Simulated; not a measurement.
Level of theory: PBE (plane waves to 420 eV, PAW).

Planar average of the electrostatic potential across the slab, in eV from the Fermi level, for CH3 on the 1x1 (111) surface of fcc Cu, one in a 2x2 cell, started at the site 'hollow Cu-Cu-Cu over Cu at depth 4.1 Å':

| z (Å) | V (eV) |
|---|---|
| 5.38 | 4.78 |
| 5.67 | 4.78 |
| 5.95 | 4.78 |
| 6.23 | 4.77 |
| 6.52 | 4.77 |
| 6.80 | 4.75 |
| 7.08 | 4.72 |
| 7.37 | 4.66 |
| 7.65 | 4.53 |
| 7.93 | 4.26 |
| 8.22 | 3.70 |
| 8.50 | 2.55 |
| 8.78 | -0.15 |
| 9.07 | -7.03 |
| 9.35 | -14.33 |
| 9.63 | -17.09 |
| 9.92 | -14.67 |
| 10.20 | -7.70 |
| 10.48 | -1.23 |
| 10.77 | -0.29 |
| 11.05 | -4.91 |
| 11.33 | -12.62 |
| 11.62 | -16.93 |
| 11.90 | -16.11 |
| 12.18 | -10.30 |
| 12.47 | -2.77 |
| 12.75 | 0.02 |
| 13.03 | -2.64 |
| 13.32 | -9.96 |
| 13.60 | -15.87 |
| 13.88 | -16.87 |
| 14.17 | -12.74 |
| 14.45 | -5.19 |
| 14.73 | -0.42 |
| 15.02 | -1.20 |
| 15.30 | -7.30 |
| 15.58 | -14.31 |
| 15.87 | -17.04 |
| 16.15 | -14.62 |
| 16.43 | -7.77 |
| 16.72 | -1.11 |
| 17.00 | 1.07 |
| 17.28 | 0.35 |
| 17.57 | -0.91 |
| 17.85 | -1.95 |
| 18.13 | -1.05 |
| 18.42 | 1.82 |
| 18.70 | 2.98 |
| 18.98 | 3.41 |
| 19.27 | 3.59 |
| 19.55 | 3.66 |
| 19.83 | 3.69 |
| 20.12 | 3.70 |
| 20.40 | 3.70 |
| 20.68 | 3.71 |
| 20.97 | 3.71 |
| 21.25 | 3.71 |
| 21.53 | 3.71 |
| 21.82 | 3.71 |
| 22.10 | 3.71 |
| 22.38 | 3.71 |

Model: 20-atom slab, 6.2 Å thick at the start under the adsorbate (thin: gaps and levels are the slab's own), 6x6x1 mesh, Fermi-Dirac 0.1 eV, dipole correction, 8 atoms held, the rest relaxed; held to the start's symmetry, so lower structures may exist; spin-polarised, no spin-orbit, no U, no dispersion correction. The starting moment vanished. At the end it is bonded to 3 Cu. In PBE it is, or lies within 0.03 eV of, the lowest of the starts that converged.

Question: The surface cell has an area of 22.82 Å². What dipole along the normal does the step between the two vacuum levels imply?

Answer: the top vacuum level lies 1.07 eV below the bottom one; p = −ε₀ A ΔV (ε₀ = 0.005526 e/(V·Å)) gives 0.14 e·Å a cell.
